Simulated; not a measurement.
Defect migration in spinel MgAl2O4: interstitial Cu, charge state +1. The step: several atoms move together, Cu the farthest; the atom moves 1.10 Å along (0.00, -0.10, 0.10) of the unit cell; the moving atom starts with neighbours Al at 2.24; 2 O at 1.82 Å and ends with Al at 2.24; 2 O at 1.82 Å. DFT values are from the program (plane-wave PAW, 420 eV unless said) in a cell of 56 host sites, spin-restricted, static, with no finite-size correction. The charge state is imposed; whether it is stable for some Fermi level was not computed. Sites that were not tried may lie lower. For the PBE band: the saddle point's order was not checked, and it lies on a symmetry element of the cell, where a band can be held.

```csv
Level,Forward barrier (eV),Cost of the band or of the saddle's single point
"CHGNet universal potential (has no charge state), its own band",0.23,-
"PBE, the Γ point alone, band relaxed",0.19,around 4 core-minutes (rough)
"PBE, a 2×2×2 k-point mesh shifted by half a step, same geometries",0.17,roughly 40 core-seconds
"r2SCAN at 500 eV, the Γ point alone, same geometries",0.19,roughly 21 core-seconds
```

The program is a first-principles code.
